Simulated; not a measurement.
System: spinel CdAl2O4. Method: PBE (plane waves, PAW).

Settings: plane-wave cutoff 520 eV, 8×8×8 k mesh, Fermi–Dirac smearing 0.01 eV, scalar-relativistic PAW data made under PBE.

Computed points:

```csv
V (Å³/atom),E − E_lowest (meV/atom),P (GPa)
10.399,10.06,7.71
10.616,2.42,3.65
10.832,0.00,0.00
11.049,2.27,-3.29
11.266,8.76,-6.25
```

**Question.** Fit the third-order Birch–Murnaghan equation and give B0 and B′.

**Answer.** V0 = 10.832 Å³/atom, B0 = 173 GPa, B′ = 4.3 (fit to the energies at full precision).
